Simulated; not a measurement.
Base system: TlBr in the CsCl type structure (space group Pm-3m, No. 221; a = 3.915 Å). Axes: x, y, z lie along the cube axes.

It is then changed as follows: the cell is compressed by 3.00 % along z with no lateral relaxation; the atoms relax in the strained cell.

The values are results of PBEsol, spin-orbit coupling left out, not measurements.

Question: Give the band edges at the high-symmetry points of the new zone, measured from its valence-band maximum.

Answer: 
```csv
point,valence edge (eV),conduction edge (eV)
Γ,-1.54,6.47
X,0.00,1.53
M,-0.92,4.97
Z,-0.09,1.34
R,-1.09,4.61
A,-2.36,1.51
```

The gap is 1.34 eV, indirect, X → Z.

With Tl present, leaving out spin-orbit coupling can change the band edges. No phonon test of stability was made. k-point labels follow each cell's own Brillouin zone.
